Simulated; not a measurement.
Band offset of CsPbCl3/CsPbBr3 (001) on CsPbBr3 by the potential line-up, from a (001) superlattice of 4 unit cells of CsPbCl3 and 4 of CsPbBr3 (both in the cubic perovskite type), in-plane lattice that of CsPbBr3 strained by -3 %; the cell holds Cs8Cl12Pb8Br12 (CsPbCl3 and CsPbBr3 held in this type, which need not be the stable form; untilted, as the cell's symmetry holds it, where a distortion can lie lower). Offsets are the edge of CsPbBr3 less that of CsPbCl3.

Values marked by level come from PBE (plane waves to 420 eV, PAW); HSE06 (plane waves to 420 eV, PAW). Geometries and values that name no level are of the first. No spin–orbit coupling; with elements this heavy it can move edges by tenths of an eV. Its k-point mesh 4×4×1, Fermi–Dirac width 0.01 eV. HSE06 ran on meshes of its own (4×4×4, 4×4×3); its edges and gaps are taken over the mesh and over extra points off it, mostly where PBE has its edges.

```json
[
 {"quantity (eV)": "valence edge over the bulk's mean potential (HSE06)", "CsPbCl3": "-0.522", "CsPbBr3": "0.842"},
 {"quantity (eV)": "conduction edge over the same (HSE06)", "CsPbCl3": "2.459", "CsPbBr3": "2.804"}
]
```

In the superlattice the mean electrostatic potential energy in CsPbBr3 lies -0.743 eV against that in CsPbCl3 (PBE).

Question: Work out the offsets and the type of alignment.

Answer: Valence: 0.842 − (-0.522) + (-0.743) = +0.62 eV. Conduction: 2.804 − (2.459) + (-0.743) = -0.40 eV. The junction is type I (straddling).
